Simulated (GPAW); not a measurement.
# Short convergence ladders for Rh (Fm-3m, 1 atom in the cell)

```xyz
1
Lattice="0.0000 1.9095 1.9095 1.9095 0.0000 1.9095 1.9095 1.9095 0.0000" Properties=species:S:1:pos:R:3 pbc="T T T"
Rh     0.0000     0.0000     0.0000
```

Base method: PBE, GPAW PAW datasets PBE (gpaw-data 1.0.1) (plane waves; GPAW 25.7.0).

Base settings: mode = pw; ecut = 550 eV; xc = PBE; kpts = 13 13 13; mesh shift (steps) = 0 0 0; occupations.name = fermi-dirac; occupations.width = 0.1 eV; nbands = -5; convergence.forces = 0.001 eV/Å; symmetry.symmorphic = false.

The count of work is k-points × plane waves × bands × iterations; it is no time. Core times come from one kind of shared machine, to one figure; runs under 30 s give none.

**The width of Gaussian smearing**

In this ladder: kpts = 21 21 21; occupations.name = methfessel-paxton; occupations.order = 0.

Narrow widths need finer meshes than wide ones, so the last steps can hold mesh noise.

Only quantities that move along the ladder and can be compared are tabulated; pressure and forces are left out, as mesh noise rules them at narrow widths.

```tsv
occupations.width	free energy less the last step's (meV/atom)	energy extrapolated to zero width less the last step's (meV/atom)
1 eV	-346.78	-12.30
0.5 eV	-86.07	2.31
0.3 eV	-29.39	1.11
0.2 eV	-12.27	0.33
0.1 eV	-2.42	-0.02
0.05 eV	0.00	0.00
```

Widest occupations.width that holds the energy extrapolated to zero width within 1 meV/atom of the last step, with all finer ones: 0.2 eV; the step before is off by 1.1 meV/atom.

Widest occupations.width that holds the free energy within 5 meV/atom of the last step, with all finer ones: 0.1 eV; the step before is off by 12 meV/atom.

The extrapolation to zero width removes most of the smearing's effect on the energy.

**The mesh under tetrahedron occupations**

In this ladder: occupations.name = improved-tetrahedron-method; occupations.width = default.

Only quantities that move along the ladder and can be compared are tabulated.

```csv
kpts,free energy less the last step's (meV/atom),pressure (GPa),count of work / last,core time / last (rough)
6 6 6,109.03,5.91,0.017,–
8 8 8,32.39,4.90,0.029,–
9 9 9,23.83,4.06,0.035,–
12 12 12,6.19,4.02,0.068,–
14 14 14,3.91,4.10,0.13,0.2
18 18 18,1.38,4.00,0.18,0.2
22 22 22,-0.12,4.05,0.33,0.4
28 28 28,0.06,4.04,0.59,0.5
34 34 34,0.00,4.03,1.0,1
```

Coarsest kpts that holds the free energy within 2 meV/atom of the last step, with all finer ones: 18 18 18, at 0.18 of the last step's count of work and about 0.2 of the last step's time; the step before is off by 3.9 meV/atom.

Coarsest kpts that holds the pressure within 1 GPa of the last step, with all finer ones: 8 8 8, at 0.029 of the last step's count of work; the step before is off by 1.9 GPa.

On the base run: the starting cell has typed, rounded lattice constants, without a prior relaxation at this level. Its lattice was rescaled by up to half a per cent. Spin polarisation is off. In the base run, with a pressure of about 5 GPa the cell is away from its equilibrium volume at this level.

Left out of this page: 2 runs of the series outside the window shown, repeating another row's setting, or not comparable.
